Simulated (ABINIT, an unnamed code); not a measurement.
An unnamed-code input for a self-consistent single point of BaSn₃S₄ (Pm, 8 atoms in the cell) (DFT, LDA (PW92), plane waves, PAW files made with PBE):

Unnamed-code input:
```yaml
crystal:
  lattice:
    - [4.360030, 0.000000, 0.000000]
    - [0.000000, 4.120969, 0.000000]
    - [-0.099748, 0.000000, 11.510638]
  atoms:
    - { symbol: Ba, position: [0.418110, 0.500000, 0.612650] }
    - { symbol: Sn, position: [0.149520, 0.500000, 0.105850] }
    - { symbol: Sn, position: [0.632800, 0.000000, 0.358630] }
    - { symbol: Sn, position: [0.870090, 0.000000, 0.879990] }
    - { symbol: S, position: [0.481910, 0.500000, 0.882260] }
    - { symbol: S, position: [0.008870, 0.500000, 0.351010] }
    - { symbol: S, position: [0.517470, 0.000000, 0.147640] }
    - { symbol: S, position: [0.921220, 0.000000, 0.661980] }
basis:
  ecutwfc: 30.9 Ry
kpoints:
  mp_grid: { grid: [3, 4, 2] }
hamiltonian:
  xc: lda
  pseudopotentials: { paw: { folder: ./paw }, kind: paw }
scf:
  occupations: { method: fermi_dirac, width: 0.0037 Ry }
output:
  forces: true
  eigenvalues: true
  stress: true
```

Question: Write the same calculation as an input for ABINIT.

Answer: This is the input that was run; spellings and numerical settings could be chosen otherwise.

```
# BaSn3S4, PseudoDojo nc-sr-04 LDA standard
pp_dirpath "./"
pseudos "Ba.upf, Sn.upf, S.upf"
acell 4.3600300000 4.1209690000 11.5110701862 Angstrom
rprim
         1.0000000000   -0.0000000000    0.0000000000
        -0.0000000000    1.0000000000   -0.0000000000
        -0.0086653976   -0.0000000000    0.9999624547
natom 8
ntypat 3
znucl 56 50 16
typat 1 2 2 2 3 3 3 3
xred
         0.4181100000    0.5000000000    0.6126500000
         0.1495200000    0.5000000000    0.1058500000
         0.6328000000    0.0000000000    0.3586300000
         0.8700900000    0.0000000000    0.8799900000
         0.4819100000    0.5000000000    0.8822600000
         0.0088700000    0.5000000000    0.3510100000
         0.5174700000    0.0000000000    0.1476400000
         0.9212200000    0.0000000000    0.6619800000
ecut 36 Ha
occopt 3
tsmear 0.00183747
nband 48
kptopt 1
ngkpt 3 4 2
nshiftk 1
shiftk 0 0 0
nstep 60
tolvrs 1.0e-11
prtwf 0
prtden 0
prtvol 1
enunit 1
```

Basis, cutoffs, solver keys and any potentials are the target program's own. This input uses DFT, LDA (PW92), plane waves, norm-conserving pseudopotentials (PseudoDojo nc-sr-04 LDA standard). LDA parametrisations can differ slightly between programs. The width in Ry is rounded to four decimals.

The starting cell comes from a database of computed structures (which also holds hypothetical and non-ambient phases and stackings), without a prior relaxation at this level. For this run, on top of that: lattice scaled by 0.98.
